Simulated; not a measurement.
Take BeSe in the zinc blende structure (space group F-43m, No. 216; a = 5.178 Å) as the base. Axes: x, y, z lie along the cube axes.

Structures relaxed with PBE/PAW, no spin-orbit coupling.

Base:

Simulated powder pattern, Cu Kα1, λ = 1.54056 Å (kinematic, ideal powder, no thermal factors, no anomalous dispersion; the 14 strongest lines at most, above 2 %, up to 2θ = 90°):

| 2θ (°) | I/Imax (%) | hkl |
|---|---|---|
| 29.86 | 100 | (111) |
| 34.62 | 42 | (200) |
| 49.77 | 40 | (220) |
| 59.13 | 42 | (311) |
| 62.04 | 10 | (222) |
| 73.03 | 6.4 | (400) |
| 80.85 | 17 | (331) |
| 83.41 | 13 | (420) |

After one change:

Simulated powder pattern, Cu Kα1, λ = 1.54056 Å (kinematic, ideal powder, no thermal factors, no anomalous dispersion; the 14 strongest lines at most, above 2 %, up to 2θ = 90°):

```tsv
2θ (°)	I/Imax (%)
29.69	100
29.75	100
30.49	94
30.52	94
34.62	56
34.92	55
35.20	54
49.40	27
49.93	26
50.05	26
50.18	26
50.22	26
51.43	24
60.72	25
```

Q: Which change produced these results?
(A) uniaxial stress, 1 GPa compression along x
(B) strain tensor (xx, yy, zz, yz, xz, xy) = (−1.54, +0.01, −0.78, −0.12, +1.87, −0.04) %
(C) strain tensor (xx, yy, zz, yz, xz, xy) = (−0.44, +0.03, −0.36, −0.31, −0.26, +0.06) %
(D) tensor shear ε_yz = +1.03 %

A: B, strain tensor (xx, yy, zz, yz, xz, xy) = (−1.54, +0.01, −0.78, −0.12, +1.87, −0.04) %. Its volume per atom is 16.95 Å³ against 17.35 Å³, and its space group is P1 (No. 1).

Stability under load was not tested beyond the relaxation.
